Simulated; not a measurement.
A (0001) superlattice of 6 layers of CdS and 6 of CdSe (both in the wurtzite type), in-plane lattice that of CdS; the cell holds Cd12S6Se6. The layers are 20.5 Å (CdS) and 22.2 Å (CdSe) thick, and the averaged potential energy of an electron has a slope of +1.3 MV/cm × e in CdS.

All values below come from PBE (plane waves to 420 eV, PAW). Spin–orbit coupling is left out. Its k-point mesh 9×9×1, Fermi–Dirac width 0.01 eV.

**Question.** What slope does periodicity ask of CdSe, and what drop builds up across CdS?

**Answer.** The potential must return over a period, so the slope in CdSe is −(+1.3) × 20.5 / 22.2 = -1.2 MV/cm × e if the steps at the two interfaces cancel; the supercell shows -1.2. The drop across CdS is 0.27 eV.
